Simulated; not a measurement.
A structure of (Al,Ga)N alloy cell AlGa7N8 (wurtzite start) off equilibrium:

```
CELL_PARAMETERS angstrom
      6.41084     0.00000     0.00000
     -3.20542     5.55145    -0.00012
      0.00000    -0.00022    10.39269
ATOMIC_POSITIONS crystal
  Ga 0.16803 0.33257 0.99855
  Ga 0.16765 0.33377 0.50091
  Ga 0.16763 0.83526 0.99916
  Al 0.16695 0.83390 0.50045
  Ga 0.66454 0.33257 0.99855
  Ga 0.66612 0.33377 0.50091
  Ga 0.66638 0.83276 0.99962
  Ga 0.66624 0.83248 0.49966
  Ga 0.33329 0.16658 0.25180
  Al 0.33275 0.16549 0.74799
  Ga 0.33276 0.66645 0.25134
  Ga 0.33133 0.66693 0.74811
  Ga 0.83349 0.16698 0.24988
  Ga 0.83371 0.16742 0.74931
  Ga 0.83369 0.66645 0.25134
  Ga 0.83560 0.66693 0.74811
  N  0.16735 0.33324 0.18819
  N  0.17012 0.32960 0.68983
  N  0.16692 0.83384 0.18825
  N  0.17052 0.84104 0.68452
  N  0.66588 0.33324 0.18819
  N  0.65948 0.32960 0.68983
  N  0.66632 0.83265 0.18903
  N  0.66653 0.83305 0.68817
  N  0.32983 0.15966 0.44064
  N  0.33294 0.16588 0.93200
  N  0.32913 0.67024 0.44065
  N  0.33285 0.66676 0.93756
  N  0.83362 0.16724 0.43877
  N  0.83333 0.16666 0.93846
  N  0.84110 0.67024 0.44065
  N  0.83391 0.66676 0.93756
```

Calculation: PBE (plane waves to 420 eV, PAW). Scalar-relativistic, without spin–orbit coupling. Its k-point mesh 4×4×2, Fermi–Dirac width 0.01 eV.

Q: What forces act on the atoms (eV/Å, in the order given), and what is the pressure?

A: 
```csv
atom,Fx,Fy,Fz
Ga1,-0.064,0.032,-0.010
Ga2,-0.061,-0.059,-0.065
Ga3,0.000,-0.088,-0.012
Al4,0.000,0.029,-0.044
Ga5,0.064,0.032,-0.010
Ga6,0.061,-0.059,-0.065
Ga7,0.000,-0.002,-0.052
Ga8,0.000,0.094,0.004
Ga9,0.000,-0.037,-0.139
Al10,0.000,0.017,0.006
Ga11,-0.027,0.020,-0.151
Ga12,0.135,0.032,0.086
Ga13,0.000,-0.004,-0.067
Ga14,0.000,-0.101,0.042
Ga15,0.027,0.020,-0.151
Ga16,-0.135,0.032,0.086
N17,0.025,0.005,0.055
N18,0.024,0.006,0.058
N19,0.000,0.013,0.020
N20,0.000,0.018,-0.023
N21,-0.025,0.005,0.055
N22,-0.024,0.006,0.058
N23,0.000,-0.013,0.067
N24,0.000,-0.002,0.003
N25,0.000,-0.023,0.042
N26,0.000,0.013,-0.010
N27,-0.012,-0.004,0.085
N28,-0.004,0.007,-0.002
N29,0.000,0.010,0.041
N30,0.000,-0.001,0.010
N31,0.012,-0.004,0.085
N32,0.004,0.007,-0.002
```

Pressure: 0.87 GPa.
